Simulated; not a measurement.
Formation energy of the bound charge states of C on the B site (broken-bond start) in zinc-blende BN (start: the B site; started 0.95 Å off site, one bond broken; 64-site cell, 2×2×2 shifted sampling) against the Fermi level, B-rich (Δμ(B) = 0.00 eV, Δμ(C) = -0.53 eV, bounded by B13C2 (R-3m); only phases computed here count, gases as isolated molecules at 0 K). Method: PBE, PAW (plane waves to 420 eV).

Cell and caveats: 64-site cell; 2×2×2 shifted k-points; host gap 4.46 eV; charged states image-corrected; not converged in cell size.

```json
[
 {"E_F − E_VBM (eV)": "0.00", "q = +1": "2.81", "q = 0": "7.14", "q = −1": "11.37"},
 {"E_F − E_VBM (eV)": "0.56", "q = +1": "3.37", "q = 0": "7.14", "q = −1": "10.81"},
 {"E_F − E_VBM (eV)": "1.12", "q = +1": "3.93", "q = 0": "7.14", "q = −1": "10.25"},
 {"E_F − E_VBM (eV)": "1.67", "q = +1": "4.49", "q = 0": "7.14", "q = −1": "9.69"},
 {"E_F − E_VBM (eV)": "2.23", "q = +1": "5.05", "q = 0": "7.14", "q = −1": "9.13"},
 {"E_F − E_VBM (eV)": "2.79", "q = +1": "5.60", "q = 0": "7.14", "q = −1": "8.58"},
 {"E_F − E_VBM (eV)": "3.35", "q = +1": "6.16", "q = 0": "7.14", "q = −1": "8.02"},
 {"E_F − E_VBM (eV)": "3.90", "q = +1": "6.72", "q = 0": "7.14", "q = −1": "7.46"},
 {"E_F − E_VBM (eV)": "4.46", "q = +1": "7.28", "q = 0": "7.14", "q = −1": "6.90"}
]
```

Crossings of the lowest lines: (+1/−1) at 4.28 eV.
